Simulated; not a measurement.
## Band gap of rock-salt oxides and chalcogenides of divalent metals: r2SCAN against PBEsol

unnamed code (plane waves, PAW); cells keep the symmetry of their structure type. The program is a plane-wave DFT code; potentials: the later of its two PAW sets. No spin-orbit coupling. PBEsol gaps are read at band edges searched over the zone in cells relaxed at that level, r2SCAN gaps at band edges searched over the zone in cells relaxed at that level. The two cells differ, so the slope holds a volume effect too.

Here x stands for PBEsol gap and y for r2SCAN gap.

| solid | PBEsol gap (eV) | r2SCAN gap (eV) |
|---|---|---|
| PbSe | 0.17 | 0.66 |
| TePb | 0.65 | 1.09 |
| BaTe | 1.46 | 2.00 |
| SrTe | 1.57 | 2.17 |
| BaS | 2.04 | 2.58 |
| MgS | 2.73 | 3.46 |
| MgO | 4.62 | ? |

Taking a straight line for y over the 6 complete rows: With u = x - 1.4, the rows have u = -1.2300, -0.7500, 0.0600, 0.1700, 0.6400, 1.3300. Means: u 0.036667, y 1.993. About the means, the sum of products is 4.6741 and the sum of squares of u is 4.2783; the slope is their ratio. Least squares gives y = 1.953 + 1.0925·u. Residuals (row less fit): 0.051, -0.044, -0.019, 0.031, -0.072, 0.054; standard error 0.059 (degrees of freedom: 4). The slope is 1.09 with a standard error of 0.029.

Question: Predict the withheld y at x = 4.62 from the fit, and compare with the calculation.

Answer: u = 3.2200, so y = 1.953 + 1.0925 × 3.2200 = 5.471 eV. The calculation gives 5.69 eV, 0.219 eV above the prediction (4.4 % of the range of y in the table). The row lies outside the fitted rows, so this is an extrapolation. From the scatter of the fitted rows alone, a prediction at this place has a standard error of 0.111 eV, so the miss is 2.0 times that.

Spin-orbit coupling is left out, which can shift this property for PbSe, TePb, BaTe, SrTe. The rows are a random draw from the solids of this series computed here; series whose standard error about the line passes 12 to 30 % of the range of y, or with no trend, aren't shown in this form.
